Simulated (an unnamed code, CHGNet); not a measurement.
## Ladder of methods for the enthalpy of formation of A15 Mo₃Si

Reference value: -0.324 eV/atom (measured, 298 K, copied from a table, unchecked, not corrected to a static lattice; as tabulated in the CRC Handbook).

```
level (code)            value (eV/atom)
----------------------  ---------------
CHGNet-r²SCAN                    -0.354
LDA (unnamed code)                     -0.368
PBE (unnamed code)                     -0.319
RPBE (unnamed code)                         ?
PBE-D3(BJ) (unnamed code)              -0.378
PBEsol-D3(BJ) (unnamed code)                ?
r²SCAN-D4 (unnamed code)               -0.353
r²SCAN+rVV10 (unnamed code)                 ?
HSE06 (unnamed code)                   -0.350
```

Task: Fill in the missing entries.

Result: 
- RPBE (unnamed code), value (eV/atom): -0.307
- PBEsol-D3(BJ) (unnamed code), value (eV/atom): -0.423
- r²SCAN+rVV10 (unnamed code), value (eV/atom): -0.341

Differences against the reference: CHGNet-r²SCAN -0.030 eV/atom, LDA -0.044 eV/atom, PBE +0.005 eV/atom, RPBE +0.017 eV/atom, PBE-D3(BJ) -0.054 eV/atom, PBEsol-D3(BJ) -0.099 eV/atom, r²SCAN-D4 -0.029 eV/atom, r²SCAN+rVV10 -0.017 eV/atom, HSE06 -0.026 eV/atom.

Any of these levels can be the nearest once the reference is moved by up to 0.100 eV/atom (a margin picked here for doubts on the reference and the settings, and for temperature and zero-point motion) and values within 0.010 eV/atom count as equal.

The reference isn't brought to a static lattice, while the calculations are for one, so the differences are not the levels' errors alone.  HSE06: the run has no spin polarisation, so it can have missed a magnetic state. Each level is taken at its own relaxed cell. Cutoffs and k meshes differ between the levels. The unnamed code's density-functional and Hartree–Fock values are scalar-relativistic unless marked +SOC, with PAW data made under PBE.

Machine-learned potentials (CHGNet-r²SCAN) are trained on DFT data: a solid inside that data is no test of them.

Differences are worked out from the printed values.
